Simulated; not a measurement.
## OsCl4, response to strain

Take OsCl4 (space group Cmmm, No. 65; a = 8.0915 Å, b = 8.7393 Å, c = 3.5779 Å; ferromagnetic; made of chains) as the base. Axes: x, y, z lie along a, b, c of the conventional cell.

Strains are applied to the cell and any free atomic positions relax; under biaxial strain the out-of-plane vector relaxes too.

Level of theory: PBEsol, PAW, cutoff 420 eV, no spin-orbit coupling.

| change | band gap | volume per atom | largest site moment |
|---|---|---|---|
| base | 0.22 eV | 25.30 Å³ | 0.97 μB |
| biaxial strain −0.46 %, plane normal [001], relaxed out of plane | 0.21 eV | 25.08 Å³ | 0.97 μB |
| biaxial strain +0.39 %, plane normal [001], relaxed out of plane | … | … | 0.97 μB |
| isotropic strain −5.42 % | zero | 21.41 Å³ | 0.86 μB |
| isotropic strain −4.11 % | zero | 22.31 Å³ | 0.92 μB |

### Question
Some entries are withheld; estimate them.

### Answer

- biaxial strain +0.39 %, plane normal [001], relaxed out of plane, band gap: 0.24 eV
- biaxial strain +0.39 %, plane normal [001], relaxed out of plane, volume per atom: 25.49 Å³

The magnetic state is the one reached from the starting moments; the real material's order can differ, and small cells can't hold many antiferromagnetic ones. Spin-orbit coupling, missing from the scalar runs, can matter with Os. Stability against distortions was not tested. No Hubbard U is applied, and correlation can decide whether such a compound is a metal. Where the two band edges lie in opposite spin channels, the gap is a spin-flip gap. No dispersion term is included in the PBEsol runs. The zero or small gap of OsCl4 can change with the level of theory.
